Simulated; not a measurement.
A structure of Pb(Se,Te) alloy cell Pb4Se3Te (rock salt start) off equilibrium:

```
CELL_PARAMETERS angstrom
     -6.29818     6.29748     6.29781
      6.29817    -6.29702     6.29734
      6.29844     6.29728    -6.29735
ATOMIC_POSITIONS crystal
  Pb 0.01012 0.26009 0.74997
  Pb 0.00007 0.50006 0.50004
  Pb 0.00002 0.75007 0.25002
  Pb 0.22954 0.98973 0.73975
  Pb 0.01011 0.00007 0.01025
  Pb 0.22954 0.23973 0.48973
  Pb 0.23994 0.49992 0.24001
  Pb 0.48927 0.73924 0.74996
  Pb 0.23983 0.73988 0.99986
  Pb 0.48970 0.98971 0.47948
  Pb 0.50012 0.25017 0.24997
  Pb 0.77045 0.51030 0.76019
  Pb 0.50013 0.51016 0.01028
  Pb 0.76008 0.74975 0.48964
  Pb 0.76014 0.00007 0.26002
  Pb 0.77085 0.27095 0.02107
  Se 0.49896 0.74903 0.24803
  Te 0.49890 0.99868 0.00224
  Te 0.49880 0.25114 0.75004
  Se 0.75289 0.50270 0.25187
  Te 0.49879 0.49900 0.49764
  Se 0.75274 0.75108 0.00378
  Te 0.75360 0.00128 0.75006
  Se 0.00081 0.25101 0.25186
  Se 0.75303 0.25104 0.49991
  Se 0.00278 0.50280 0.00192
  Se 0.00101 0.74891 0.74998
  Se 0.24710 0.99705 0.24802
  Se 0.99906 0.99904 0.49804
  Se 0.24907 0.25107 0.00013
  Se 0.24726 0.49936 0.74998
  Se 0.24527 0.74692 0.49627
```

The numbers are results of PBE (plane waves to 420 eV, PAW), not measurements. Scalar-relativistic, without spin–orbit coupling. Its k-point mesh 3×3×3, Fermi–Dirac width 0.01 eV.

**Question.** What forces act on the atoms (eV/Å, in the order given), and what is the pressure?

**Answer.** 
```csv
atom,Fx,Fy,Fz
Pb1,-0.002,0.002,-0.292
Pb2,0.003,0.003,-0.007
Pb3,0.000,-0.002,0.005
Pb4,0.009,0.273,0.264
Pb5,0.003,-0.285,0.006
Pb6,-0.002,0.272,0.281
Pb7,-0.009,0.304,-0.002
Pb8,-0.001,0.002,0.248
Pb9,-0.004,-0.003,0.312
Pb10,0.255,0.262,0.006
Pb11,0.000,-0.002,0.008
Pb12,-0.004,-0.276,-0.266
Pb13,-0.278,0.003,-0.006
Pb14,0.279,-0.002,-0.288
Pb15,0.005,-0.304,0.000
Pb16,-0.259,-0.253,-0.262
Se17,0.038,0.015,-0.006
Te18,-0.071,-0.049,0.090
Te19,-0.046,0.041,-0.004
Se20,-0.031,-0.018,-0.030
Te21,0.069,0.046,0.002
Se22,-0.012,-0.024,0.005
Te23,0.041,-0.047,-0.089
Se24,-0.016,-0.030,-0.004
Se25,0.018,-0.011,-0.021
Se26,-0.013,-0.046,-0.076
Se27,0.013,-0.013,-0.005
Se28,0.016,0.039,0.022
Se29,0.009,0.042,0.003
Se30,-0.012,0.017,0.007
Se31,-0.014,0.014,0.067
Se32,0.017,0.029,0.032
```

Pressure: 0.35 GPa.
